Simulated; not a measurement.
# A hop of interstitial N in bcc Ta, neutral cell

Defect: interstitial N in bcc Ta, neutral cell. Level of theory: PBE, PAW (plane waves to 420 eV).

36-site cell at the relaxed PBE lattice, a 2×2×3 k-point mesh shifted by half a step, smearing 0.10 eV, spin-restricted, no finite-size correction. Energies are static. Spin-orbit coupling is left out. Sites that were not tried may lie lower.

Barriers: single points on a 3×3×4 k-point mesh shifted by half a step at the bands' geometries.

```json
[
 {"Route": "several atoms move together, N the farthest", "Start site over the lowest site run (eV)": "0.00", "Hop (Å)": "1.66", "Forward barrier (eV)": "1.35", "Backward barrier (eV)": "1.35", "Neighbours at the start": "2 Ta at 2.01, 4 Ta at 2.25 Å", "Neighbours at the saddle": "4 Ta at 2.01 Å", "Saddle order": "not checked, on a symmetry element", "Forward, on the band's own sampling (eV)": "1.36"}
]
```

Paths come from nudged elastic bands with a climbing image.  A band can be held on a symmetry element, so unchecked saddle points there may be too high.
